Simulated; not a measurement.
A computed series for CdS: element substitutions

The reference is CdS in the wurtzite structure (space group P6_3mc, No. 186).

```
CdS
1.0
    4.16356     0.00000     0.00000
   -2.08178     3.60575     0.00000
    0.00000     0.00000     6.76722
Cd S
2 2
Direct
  0.66667   0.33333   0.00099
  0.33333   0.66667   0.50099
  0.66667   0.33333   0.62421
  0.33333   0.66667   0.12421
```

Each row replaces one element on all its sites; cell and atoms are relaxed.

All numbers come from r2SCAN (PAW; 500 eV plane waves; no spin-orbit coupling).

### Question
Only one of these has no band gap. Which?
A) S → Te
B) S → Se
C) S → Os

### Answer
C, S → Os. Computed: S → Se: 1.11 eV; S → Os: zero; S → Te: 1.21 eV

With Os and Te present, leaving out spin-orbit coupling can change the band edges. Whether these cells are dynamically stable was not tested. As relaxed here, CdOs is a hypothetical phase, not in the database extracts checked. For CdTe in this form, whether it has been made was not checked. The final runs are not spin-polarised. CdOs (to P6_3/mmc) changed shape or symmetry markedly on relaxing and may have left the parent's structure type. CdOs has a high density of states at the Fermi level and may be magnetic at this level. This is not the structure that CdTe has at room temperature and ambient pressure.
